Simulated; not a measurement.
The reference is SrO in the rock salt structure (space group Fm-3m, No. 225; a = 5.1949 Å). Axes: x, y, z lie along the cube axes.

Method: PBE, no spin-orbit coupling.

One thing is altered: uniaxial strain ε_zz = +2.00 %, all other strain components held at zero; the atoms relax in the strained cell.

Task: Predict the stress tensor and what it implies for the stiffness.

Result: Stress of the strained cell less that of the base (GPa, compression positive):
```
  -0.89    0.00    0.00
   0.00   -0.89    0.00
   0.00    0.00   -2.81
```

Then −Δσ_ii/ε with ε = 0.0200 gives secant stiffness values (nonlinear terms included at this strain): C33 ≈ 140 GPa, C13 ≈ 45 GPa and C23 ≈ 45 GPa.

Stability against distortions was not tested.
